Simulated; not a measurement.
Input and output of a self-consistent single point for the (100) slab of MgSe (cut from a parent of space group no. 225; 8 atoms in the cell) (unnamed code).

Level of theory: PBE, PAW files (plane waves; the unnamed code).

```
MgSe
1.0
    3.88011     0.00000     0.00000
   -3.88011     3.88011     0.00000
    0.00000     0.00000    22.23090
Mg Se
4 4
Direct
  0.00000   0.00000   0.43829
  0.00000   0.50000   0.31488
  0.00000   0.00000   0.68512
  0.00000   0.50000   0.56171
  0.00000   0.00000   0.31488
  0.00000   0.50000   0.43829
  0.00000   0.00000   0.56171
  0.00000   0.50000   0.68512
```

Reference input (self-consistent single point, DFT, PBE, plane waves, PAW files): basis.ecutwfc = 420 eV; kpoints.mp_grid.grid = 7 7 1; hamiltonian.xc = pbe; hamiltonian.pseudopotentials = {kind: paw} (the program's default PAW files); scf.occupations.method = fermi_dirac; scf.occupations.width = 0.02 eV. This run's input differs from it in these lines:

Unnamed-code input:
```diff
@@ -19,3 +19,3 @@
   mp_grid:
-    grid: [7, 7, 1]
+    grid: [10, 10, 1]
 hamiltonian:
```

Output, abridged:

```
SCF iter   1: F=—  HF=-29582.401023 eV  |F-HF|=—  |Δ(HF+E_count)|=         —  Δρ=2.57e-2  dr2=5.30e0  ethr=3.10e-3  ⟨swp⟩=9.9  Hψ=5875  notcnv=0  defer=2
all-band conjugate gradients solve this SCF's bands
preconditioner: auto → Resta (q_TF=auto, 2.245 Å⁻¹)
SCF iter   2: F=—  HF=-29580.900175 eV  |F-HF|=—  |Δ(HF+E_count)|=    1.50e0  Δρ=1.11e-2  dr2=7.25e-1  ethr=3.10e-3  ⟨swp⟩=2.8  Hψ=2014  notcnv=0  defer=113
   [... lines left out ...]
SCF iter   6: F=—  HF=-29580.756161 eV  |F-HF|=—  |Δ(HF+E_count)|=   3.96e-4  Δρ=1.09e-4  dr2=4.92e-5  ethr=2.39e-6  ⟨swp⟩=2.2  Hψ=2417  notcnv=0  defer=113
SCF iter   7: F=—  HF=-29580.756389 eV  |F-HF|=—  |Δ(HF+E_count)|=   2.28e-4  Δρ=2.66e-5  dr2=4.31e-6  ethr=4.73e-8  ⟨swp⟩=2.0  Hψ=1583  notcnv=0  defer=113
SCF iter   8: F=—  HF=-29580.756391 eV  |F-HF|=—  |Δ(HF+E_count)|=   2.24e-6  Δρ=5.68e-6  dr2=2.10e-7  ethr=4.15e-9  ⟨swp⟩=2.0  Hψ=2217  notcnv=0  defer=113
SCF iter   9: F=-29580.756391 eV  HF=-29580.756391 eV  |F-HF|=2.30e-8  |Δ(HF+E_count)|=   1.18e-7  Δρ=1.80e-6  dr2=2.70e-8  ethr=9.62e-11  ⟨swp⟩=16.6  Hψ=7536  notcnv=0
SCF 1 converged in 9 iterations: F = -29580.756391 eV  dr2 = 2.70e-8
Free energy (F): -29580.756391 eV
Internal energy: -29580.756391 eV  (E = F + TS)
E sigma→0 (E₀):  -29580.756391 eV
Fermi energy:    2.072759 eV
--- Forces (eV/Å), atoms counted from 1 ---
  atom   1  Mg     0.00000000     0.00000000    -0.08121273
  atom   2  Mg     0.00000000     0.00000000     0.55957440
  atom   3  Mg    -0.00000000     0.00000000    -0.55957440
  atom   4  Mg    -0.00000000     0.00000000     0.08121273
  atom   5  Se     0.00000000     0.00000000    -0.52043565
  atom   6  Se    -0.00000000     0.00000000    -0.04031286
  atom   7  Se     0.00000000     0.00000000     0.04031286
  atom   8  Se    -0.00000000     0.00000000     0.52043565
--- Stress (GPa, compression-positive) ---
       -0.842180       0.000000       0.000000
        0.000000      -0.842180       0.000000
        0.000000       0.000000       0.005716
  P = ⅓ Tr σ = -0.5595 GPa (-5.595 kbar)
  The stress holds the Pulay correction. Without it, at fixed plane waves, as pw.x and ABINIT print it: P = -0.5636 GPa
```

The run converged in 9 iterations. Against the reference run the free energy hardly moves (within 1 meV/atom), the largest force stays at 0.560 eV/Å and the gap on the mesh goes from 1.995 to 1.841 eV.

The starting cell has typed, rounded lattice constants, without a prior relaxation at this level. The slab is cut from that crystal, and its faces are unrelaxed. Its lattice was rescaled by up to half a per cent. Spin polarisation is off, though cut faces can carry moments; a gap of a slab can lie between surface states.
